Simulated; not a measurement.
## In(As,Sb): In₄As₃Sb

A 32-atom cell of In(As,Sb) started in the zinc blende structure, site fractions As 0.750, Sb 0.250, short-range order -0.06 in the first shell of the mixed sites (0 is random, a negative value favours unlike neighbours), space group P1 at the end.

The mixing enthalpy is taken against the end members in the zinc blende type, relaxed in the same cell and mesh.

Calculation: PBE (plane waves to 420 eV, PAW). Spin–orbit coupling is left out; with elements this heavy it can move edges by tenths of an eV. Its k-point mesh 3×3×3, Fermi–Dirac width 0.01 eV.

The volume per atom is 31.24 Å³ and the As–In bonds comes out as 2.693 Å on average, from 2.666 to 2.718 (48). The In–Sb bonds is 2.839 Å on average, from 2.824 to 2.862 (16). The mixing enthalpy per site of the mixed sublattice comes out as 23 meV, the departure of the mean lattice parameter from Vegard's line is under 0.15 %, inside the noise of the relaxations and the PBE gap over the mesh and listed points off it is 0.06 eV. This is not an ordinary semiconductor gap: PBE puts the s-like conduction level below the top of the valence band at Γ, as it does in InAs and InSb, where the gap closes to zero. Here the low symmetry of the mixed cell splits the p-like levels that would otherwise touch.

```xyz
32
Lattice="-6.2991 6.3038 6.3018 6.3004 -6.2959 6.2952 6.2982 6.2951 -6.2939" Properties=species:S:1:pos:R:3 pbc="T T T"
In     6.4639     3.1284    -3.1493
In     6.3819    -0.0698     0.0812
In     6.3000    -2.9855     3.1547
In     3.0827     6.3927    -3.0659
In     0.1727     0.0167    -0.0081
In     3.0713     3.2173     0.0708
In     3.1646     0.0156     3.1497
In     6.2765     3.1455     3.1499
In     3.0774    -3.0834     6.3821
In    -0.0342     6.3256     0.0175
In    -0.0228     3.1271     3.1495
In     3.0842     6.2327     3.0740
In    -0.1061    -0.0686     6.2149
In     3.1703     3.1407     6.1279
In    -3.1374     6.1487     3.1523
In    -3.1208     3.1376     6.3110
As     1.5981    -1.5457     4.7284
As     7.8494     1.5969     1.6178
As     1.5522     4.7964    -1.5222
As    -1.5929     1.5993     4.7261
As     1.5962     1.5981     1.6227
As     4.7031     4.7034     1.5778
As     4.7485     1.5525     4.6809
As    -4.7042     4.6523     4.7295
As    -1.5509     4.6985     1.5731
As     1.5978     7.8518     1.5340
As     1.5460     4.7070     4.6803
Sb     4.7016    -4.7093     4.7227
Sb     1.5522     1.5609     7.8387
Sb     4.7356     4.7404    -4.7181
Sb     4.7376     1.5600    -1.5366
As     4.6997    -1.5482     1.5707
```
